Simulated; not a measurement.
Consider this model of amorphous silicon nitride (Si$_{30}$N$_{40}$). The frame is taken from the quench, at a set temperature of 300 K (mean kinetic temperature of the stretch 336 K), run with the CHGNet potential and a short-range wall. N atoms were pushed apart under 1.9 Å during the dynamics, to hinder bonds among them. The volume is set by the preparation, not predicted. It is a model cell: composition and starting density were chosen by hand, and all elements were melted together. The stretch lasted under a few ps.

```xyz
70
Lattice="9.4768 0.0000 0.0000 0.0000 9.4768 0.0000 0.0000 0.0000 9.4768" Properties=species:S:1:pos:R:3 pbc="T T T"
Si     7.4187     9.1261     7.5703
Si     6.5343     7.1523     1.1231
Si     4.3229     2.3825     9.2347
Si     6.3983     2.3958     7.0347
Si     0.0630     0.0514     9.4126
Si     1.6624     7.2410     9.3448
Si     5.9993     7.5175     5.2561
Si     1.0694     5.5489     2.4948
Si     5.8537     9.2381     3.5138
Si     3.4007     3.6728     5.0157
Si     0.7905     8.4826     6.7240
Si     0.1865     2.9328     1.0167
Si     2.6191     0.7846     0.2815
Si     5.6746     3.0360     3.8462
Si     9.0198     3.9903     7.5477
Si     1.3549     1.0848     4.7148
Si     1.4647     8.5354     2.3248
Si     2.7679     7.8044     4.2530
Si     4.1503     5.4617     9.0254
Si     2.1875     1.9418     7.0453
Si     7.6691     5.3709     3.5847
Si     6.0603     6.7348     8.2284
Si     7.7732     0.1668     1.3675
Si     8.4869     5.7049     0.5564
Si     0.8214     5.9063     5.3629
Si     8.0398     0.1442     5.3502
Si     1.8274     4.9180     7.2947
Si     6.0932     4.6862     6.1580
Si     3.1806     3.3300     1.8519
Si     7.8839     2.1504     3.4053
N      7.4804     6.7663     9.1197
N      1.1648     0.6351     6.4415
N      7.4775     5.9262     1.9738
N      8.8577     4.1023     9.4293
N      1.2415     3.3291     7.6929
N      4.0859     3.6447     3.4090
N      0.6434     6.2524     0.8501
N      7.1234     8.5385     4.3865
N      5.2876     5.3610     7.6052
N      3.2394     1.3989     8.2644
N      6.6267     5.9083     4.9844
N      0.8065     8.2903     8.3749
N      1.4364     3.8184     2.0081
N      0.1985     5.5208     6.8971
N      5.1819     3.3964     5.6344
N      9.3104     8.9176     1.6946
N      1.6793     7.4245     5.6255
N      2.5830     5.9973     8.5566
N      2.0499     9.3476     3.6854
N      9.4164     5.6245     3.9237
N      5.8070     2.3502     8.5755
N      2.4267     8.6069     0.8179
N      2.6363     2.2124     5.3673
N      7.4770     3.7260     6.8431
N      3.6623     1.7233     1.3297
N      6.0163     7.9572     7.0049
N      4.5401     8.2106     4.3285
N      6.3035     8.7371     1.8888
N      8.6243     8.6154     6.5194
N      7.8260     0.2117     9.0978
N      3.9013     3.9476     0.4332
N      5.0821     6.8019     0.1722
N      7.2495     3.7479     3.6267
N      8.3152     1.8600     1.8288
N      2.3929     4.9920     5.6388
N      9.0185     1.2845     4.3543
N      0.9800     1.5466     0.1711
N      2.0663     6.9119     2.8881
N      6.8821     0.8526     6.4152
N      6.2160     1.4849     3.5975
```

Computed with PBE, scalar-relativistic without spin-orbit coupling (plane waves to 420 eV, PAW). Sampling: the zone centre alone; Fermi-Dirac width 0.02 eV; no spin polarisation.

**Question.** What static pressure (without the ions' kinetic part) does the frame have on this sampling and cutoff?

**Answer.** -0.64 GPa

**Question.** What forces act on the atoms?

**Answer.** 
| atom | Fx | Fy | Fz |
|---|---|---|---|
| Si1 | -3.53 | -0.87 | -0.92 |
| Si2 | -1.72 | -0.49 | 0.35 |
| Si3 | 1.44 | 0.39 | 0.18 |
| Si4 | -0.66 | -2.13 | 1.65 |
| Si5 | 2.10 | -0.46 | 0.41 |
| Si6 | 1.11 | -0.36 | 1.12 |
| Si7 | 0.27 | 1.05 | 1.55 |
| Si8 | -0.11 | 1.20 | -1.58 |
| Si9 | -0.91 | -0.14 | -1.09 |
| Si10 | 0.16 | 0.43 | -0.10 |
| Si11 | 1.11 | 0.46 | -0.73 |
| Si12 | -0.72 | -2.28 | -1.31 |
| Si13 | -1.28 | 0.52 | 0.86 |
| Si14 | -1.89 | 1.31 | 1.16 |
| Si15 | 0.20 | 1.02 | 2.08 |
| Si16 | -0.34 | -0.19 | 1.86 |
| Si17 | -1.46 | -0.45 | -2.65 |
| Si18 | 0.43 | 1.09 | 0.87 |
| Si19 | 0.66 | -0.53 | 0.49 |
| Si20 | -2.32 | -1.45 | 0.30 |
| Si21 | 0.47 | 1.13 | 1.50 |
| Si22 | -0.80 | 0.91 | -2.15 |
| Si23 | -0.70 | 1.27 | 1.40 |
| Si24 | 1.15 | -0.31 | -1.17 |
| Si25 | 1.12 | 0.37 | -0.22 |
| Si26 | -0.57 | 1.90 | -2.28 |
| Si27 | 0.18 | 1.04 | 1.41 |
| Si28 | 1.89 | 2.78 | 2.34 |
| Si29 | 0.34 | -0.45 | 0.65 |
| Si30 | 0.37 | -0.36 | -0.84 |
| N31 | 1.94 | 0.51 | 0.63 |
| N32 | 1.57 | 0.89 | -0.86 |
| N33 | -0.83 | 0.63 | 0.69 |
| N34 | -0.53 | -0.30 | -0.77 |
| N35 | 0.40 | -0.38 | -1.61 |
| N36 | -0.68 | 0.24 | -1.44 |
| N37 | -1.22 | -0.45 | 2.44 |
| N38 | -0.37 | -0.45 | 0.33 |
| N39 | -0.20 | -1.05 | -1.38 |
| N40 | 0.53 | -0.13 | -0.37 |
| N41 | -0.73 | -0.36 | -0.06 |
| N42 | -0.26 | 0.34 | 0.99 |
| N43 | 0.18 | -0.06 | 0.88 |
| N44 | -0.57 | -0.51 | 0.68 |
| N45 | -1.05 | -1.63 | -1.12 |
| N46 | 0.82 | -0.62 | -1.37 |
| N47 | -0.63 | 0.72 | 0.03 |
| N48 | 0.01 | -0.74 | -1.91 |
| N49 | -0.34 | 0.68 | 0.35 |
| N50 | -0.47 | -0.82 | -1.25 |
| N51 | 0.41 | -0.01 | -0.81 |
| N52 | -0.30 | -0.20 | 0.37 |
| N53 | -0.71 | -0.12 | -0.76 |
| N54 | 0.37 | 0.25 | -1.12 |
| N55 | -0.72 | -0.83 | -0.49 |
| N56 | 1.08 | -0.67 | 1.12 |
| N57 | 0.91 | -0.78 | 0.28 |
| N58 | 1.26 | 0.59 | -1.33 |
| N59 | 0.64 | -1.92 | -0.22 |
| N60 | 1.07 | -0.16 | 0.65 |
| N61 | 0.62 | 2.61 | -1.36 |
| N62 | -0.80 | -0.22 | 1.63 |
| N63 | -0.48 | -1.50 | 0.26 |
| N64 | 0.14 | 1.18 | -1.54 |
| N65 | 1.62 | -1.42 | -0.92 |
| N66 | 0.87 | -0.43 | 1.61 |
| N67 | -0.63 | -0.95 | 0.79 |
| N68 | 1.02 | 0.32 | 1.23 |
| N69 | 0.23 | 2.66 | 0.75 |
| N70 | -0.14 | -1.34 | -0.11 |
(forces in eV/Å)
